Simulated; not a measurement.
**Worked sum: formation energy of the neutral Ga_i in Si (diamond, Fd-3m)**

Subject: the formation energy of the neutral Ga_i in Si (diamond, Fd-3m). Reaction: Ga (Cmce) + 64 Si (diamond) → cell A.

A: a supercell of 64 sites of Si (diamond, Fd-3m) with Ga off the lattice sites (10 Si at 2.50–2.79 Å); an odd number of electrons; spin state with PBE: no moments.

Method: PAW, neutral cells at 0 K with nuclei at rest, on structures from PBE. The program runs with its PAW set soft_1. Other levels take these structures. The lattices are those relaxed with PBE, so at other levels the solids can be strained, which adds to the spread. Larger cells are relaxed from a start prepared with the learned potential CHGNet till forces fall under 0.03 eV/Å, which some starts already meet. A dispersion term (D3(BJ), or D4 for r2SCAN) was computed beside these levels and is taken off wherever the name lacks it. Space groups of crystals are read within 0.01 Å. Mesh and cell size may move defect energies by 0.1 eV or more. Cell A has symmetry P-43m within 0.02 Å and got no random move, so less symmetric positions, which may lie lower, weren't tried.

Total energies of the cells in eV, at zero smearing width. They compare only within one column; the weights balance every element.

```json
[
 {"cell": "A: Si:Ga_i", "atoms": "65", "weight": "+1", "r2SCAN": "-44687.35492", "PBEsol": "-43516.37384"},
 {"cell": "Ga (Cmce)", "atoms": "4", "weight": "−1/4", "r2SCAN": "-15161.04051", "PBEsol": "-14972.77173"},
 {"cell": "Si (diamond)", "atoms": "64", "weight": "−1", "r2SCAN": "-40900.03559", "PBEsol": "-39775.31264"}
]
```

r2SCAN: (-44687.35492) − 1/4 × (-15161.04051) − (-40900.03559) = 2.941 eV.

PBEsol: (-43516.37384) − 1/4 × (-14972.77173) − (-39775.31264) = 2.132 eV.

What follows from the r2SCAN value: With the reservoirs of the reaction as written, and without entropy terms or charged states, the share of sites that hold the defect in equilibrium is exp(−2.94 eV/k_BT) = 1.5×10^-15 at 1000 K.
